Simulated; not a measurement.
Reference: AlAs (F-43m), r2SCAN with spin-orbit coupling, rigid bands (plane waves, PAW); axes and stresses refer to this cell.

```yaml
crystal:
  lattice:
    - [0.00000, 2.83821, 2.83821]
    - [2.83821, 0.00000, 2.83821]
    - [2.83821, 2.83821, 0.00000]
  atoms:
    - { symbol: Al, position: [0.00000, 0.00000, 0.00000] }
    - { symbol: As, position: [0.75000, 0.75000, 0.75000] }
```

The Seebeck coefficient, n-type 1e19 cm⁻³ is -264 μV/K and the hole conductivity mass comes out as 0.59 mₑ. The electron conductivity mass comes out as 0.33 mₑ.

Change: uniaxial stress along [111] of 2 GPa (compression positive). What happens to Seebeck coefficient, n-type 1e19 cm⁻³, hole conductivity mass, electron conductivity mass?

Seebeck coefficient, n-type 1e19 cm⁻³ moves little, to -264 μV/K; hole conductivity mass falls to 0.43 mₑ; electron conductivity mass moves little, to 0.33 mₑ.

Masses are for dilute carriers at 300 K, harmonic means over directions unless an axis is named. Seebeck coefficients are for the stated density at 300 K, with one relaxation time for all states and whether or not that doping can be reached. Stresses and pressures are the targets of the relaxation.  The structure type is held under load, also where the real crystal would transform.
